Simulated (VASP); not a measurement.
LiCl: band gap against strain

LiCl (rock salt, Fm-3m, 16.211 Å³/atom and stress up to 0.02 GPa in the relaxed cell, cube axes along x, y and z) under a strain ε along a cube axis (axis z), the other axes held. PBEsol in VASP (plane waves, PAW), 600 eV, 10×10×10 Γ-centred mesh, Gaussian smearing 0.05 eV; ions are relaxed, or left where forces stay under 0.02 eV/Å, within the symmetry of each cell. Gaps are the smallest on the run's k-mesh, which can miss an edge that lies off it, without spin-orbit coupling; in all rows the valence edge lies at Γ and the conduction edge at Γ.

Here s stands for strain and Eg for gap.

```
strain (%)  gap (eV)
----------  --------
0.00           6.367
0.50           6.329
1.00           6.290
1.50           6.253
3.00               ?
```

Fit Eg against s with a straight line, and predict the withheld value at s = 3.00.

Means: s 0.75000, Eg 6.3098. About the means, the sum of products is -0.095250 and the sum of squares of s is 1.2500; the slope is their ratio. Least squares gives Eg = 6.3669 - 0.07620·s. Residuals (row less fit): 0.0001, 0.0002, -0.0007, 0.0004; standard error 0.0006 (degrees of freedom: 2). Over these rows the gap moves by -7.62 ± 0.05 eV per unit strain. At the withheld row, Eg = 6.3669 - 0.07620 × 3.0 = 6.1383 eV. The calculation gives 6.146 eV, 0.0077 eV above the prediction (3.5 % of the range of Eg in the table). The row lies outside the fitted rows, so this is an extrapolation. The scatter of the fitted rows lies at the last printed digit.

A polynomial of degree 2 through the 6 other runs of the series gives 6.146 there, so most of the miss is curvature that the fit leaves out. Rows are the converged runs of the series near zero and its far end, less any whose ions stayed unrelaxed beside relaxed ones; series whose fitted rows scatter by over a few per cent of the range, as at a crossing or softening among them, aren't shown in this form. Most that stay on the fit to the last digits aren't either.
